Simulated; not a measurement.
Worked example: zone-centre phonon calculation of V₃Si (Pm-3n, 8 atoms in the cell).

Computed with PBE (plane waves, PAW).

```
CELL_PARAMETERS angstrom
      4.73416     0.00000     0.00000
      0.00000     4.73416     0.00000
      0.00000     0.00000     4.73416
ATOMIC_POSITIONS crystal
  V  0.25000 0.00000 0.50000
  V  0.50000 0.25000 0.00000
  V  0.50000 0.75000 0.00000
  V  0.75000 0.00000 0.50000
  V  0.00000 0.50000 0.75000
  V  0.00000 0.50000 0.25000
  Si 0.50000 0.50000 0.50000
  Si 0.00000 0.00000 0.00000
```

Reference input (self-consistent single point, DFT, PBE, plane waves, default PAW files): basis.ecutwfc = 420 eV; kpoints.mp_grid.grid = 7 7 7; hamiltonian.xc = pbe; hamiltonian.pseudopotentials = {kind: paw} (the program's default PAW files); scf.occupations.method = gaussian; scf.occupations.width = 0.1 eV. This run's input differs from it in these lines:

Input:
```diff
@@ -23,7 +23,5 @@
 scf:
-  occupations: { method: gaussian, width: 0.1 }
-output:
-  forces: true
-  eigenvalues: true
-  stress: true
+  occupations: { method: gaussian, width: 0.05 }
+phonons:
+  method: dfpt
```

The program printed (abridged):

```
SCF iter   1: F=—  HF=-18749.785881 eV  |F-HF|=—  |Δ(HF+E_count)|=         —  Δρ=5.34e-3  dr2=1.56e-2  ethr=1.77e-3  ⟨swp⟩=7.1  Hψ=12027  notcnv=0  defer=4
all-band conjugate gradients solve this SCF's bands
preconditioner: auto → Kerker (q_TF=auto, 2.634 Å⁻¹)
SCF iter   2: F=—  HF=-18749.782653 eV  |F-HF|=—  |Δ(HF+E_count)|=   3.23e-3  Δρ=2.32e-3  dr2=3.98e-3  ethr=1.82e-5  ⟨swp⟩=2.0  Hψ=4826  notcnv=0  defer=33
   [... lines left out ...]
SCF iter   6: F=—  HF=-18749.781551 eV  |F-HF|=—  |Δ(HF+E_count)|=   1.16e-6  Δρ=5.14e-6  dr2=1.74e-8  ethr=9.62e-10  ⟨swp⟩=2.0  Hψ=4399  notcnv=0  defer=33
SCF iter   7: F=—  HF=-18749.781551 eV  |F-HF|=—  |Δ(HF+E_count)|=   4.55e-9  Δρ=1.46e-6  dr2=1.88e-9  ethr=2.02e-11  ⟨swp⟩=2.0  Hψ=4402  notcnv=0  defer=33
SCF iter   8: F=—  HF=-18749.781551 eV  |F-HF|=—  |Δ(HF+E_count)|=  4.47e-10  Δρ=1.85e-7  dr2=3.66e-11  ethr=2.18e-12  ⟨swp⟩=2.3  Hψ=4794  notcnv=0  defer=33
SCF iter   9: F=-18749.781551 eV  HF=-18749.781551 eV  |F-HF|=0.00e0  |Δ(HF+E_count)|=  7.28e-12  Δρ=3.94e-8  dr2=1.95e-12  ethr=1.00e-12  ⟨swp⟩=10.1  Hψ=14175  notcnv=0
SCF 1 converged in 9 iterations: F = -18749.781551 eV  dr2 = 1.95e-12
DFPT response loops at Γ: preconditioner auto → Kerker (q_TF=auto, 2.634 Å⁻¹) (partly filled bands, converged f_vac=0.000) …
Free energy (F): -18749.781551 eV
Internal energy: -18749.759322 eV  (E = F + TS)
E sigma→0 (E₀):  -18749.770437 eV
Entropy (-TS):   -0.022229 eV (-2.779 meV/atom)
Fermi energy:    15.413460 eV
--- Phonons (Γ-DFPT): 3 representative perturbations + reference, on 64 of 343 k-points (Σ response iterations 14) ---
  k mesh reduced under 4 symmetry operations, with k and −k counted as one. Each operation leaves every solved displacement unchanged or reverses it
  ASR residual: 2.336e-4 → 0.000e0 eV/Å²; symmetrization residual: 4.508e-5 eV/Å²
  ASR residual per site (eV/Å²): 2.34e-4 2.34e-4 2.34e-4 2.34e-4 2.34e-4 2.34e-4 2.19e-4 2.19e-4
  Γ frequencies (cm⁻¹): -58.95 -58.95 -58.95 0.00 0.00 0.00 62.66 62.66 62.66 99.42 112.79 112.79 174.78 174.78 174.78 220.50 220.50 220.50 314.51 314.51 314.51 320.62 320.62 320.62
  non-analytic LO–TO correction: not included (Born effective charges unavailable; polar crystals: no LO–TO splitting at Γ)
```

The run converged in 9 iterations. 

Summary of the result:
```
Quantity                                                                                                                                                         Value
--------------------------------------------------------  ------------------------------------------------------------------------------------------------------------
Free energy E − TS (on the zero of these files)                                                                                                         -18749.7816 eV
Fermi level (on the code's own zero)                                                                                                                          15.41 eV
Zone-centre frequencies (cm⁻¹; negative means imaginary)  -59, -59, -59, 0, 0, 0, 63, 63, 63, 99, 113, 113, 175, 175, 175, 220, 220, 220, 315, 315, 315, 321, 321, 321
```

The starting cell has typed, rounded lattice constants, without a prior relaxation at this level. Its lattice was rescaled by up to half a per cent. At the reference settings the cell is under tension (pressure about -3.9 GPa). Spin polarisation is off.

The three imaginary modes come from a single k-mesh (7 × 7 × 7) and a narrow smearing (0.05 eV), in a metal with many states at the Fermi level. Soft modes in such metals can shift strongly with mesh, smearing and volume, so this run alone doesn't show that the cubic phase is unstable.

Cost on one core of a shared machine: roughly 3 min.
